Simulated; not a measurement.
**A computed series for MoSi2: response to strain**

Consider MoSi2 (space group I4/mmm, No. 139; relaxed with 0.1 eV smearing).

```
MoSi2
1.0
   -1.59504     1.59504     3.91100
    1.59504    -1.59504     3.91100
    1.59504     1.59504    -3.91100
Si Mo
2 1
Direct
  0.66495   0.66495   0.00000
  0.33505   0.33505   0.00000
  0.00000   0.00000   0.00000
```

Strains are applied to the cell and any free atomic positions relax.

Level of theory: PBEsol (plane waves to 420 eV, PAW, no spin-orbit coupling).

Candidates:
(a) isotropic strain −1.00 %
(b) isotropic strain +2.00 %
(c) isotropic strain +0.50 %

Notes on the quantities. energy relative to the base: free energy F.

### Question
Order them by energy relative to the base, lowest first.

### Answer
(c) isotropic strain +0.50 % (+2.0 meV/atom), (a) isotropic strain −1.00 % (+8.5 meV/atom), (b) isotropic strain +2.00 % (+31 meV/atom)

Stability against distortions was not tested. All final runs are without spin polarisation.

The program is a first-principles code.
